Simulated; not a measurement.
NiS2 (space group Pnnm, No. 58; non-magnetic; a cell from a computed database, its experimental status unchecked)

```
CELL_PARAMETERS angstrom
      4.52263     0.00000     0.00000
      0.00000     5.48820     0.00000
      0.00000     0.00000     3.48051
ATOMIC_POSITIONS crystal
  Ni 0.00000 0.00000 0.50000
  Ni 0.50000 0.50000 0.00000
  S  0.31301 0.11322 0.00000
  S  0.18699 0.61322 0.50000
  S  0.81301 0.38678 0.50000
  S  0.68699 0.88678 0.00000
```

Calculations: plane-wave PAW DFT at the PBEsol level (unnamed code 420 eV), without spin-orbit coupling. k-mesh 10×9×13 (Γ-centred); smearing 0.05 eV (Fermi–Dirac).

Volume per atom: 14.40 Å³
Density: 4.72 g/cm³
Band gap: zero
Total energy: -2525.277 eV/atom (σ→0; compares only within this code and set-up)

Stability against distortions was not tested. Starting moments died away, wholly or in part, for the base; another magnetic solution may exist. The base started in P2_1 and relaxed to Pnnm at this level. All final runs are without spin polarisation.
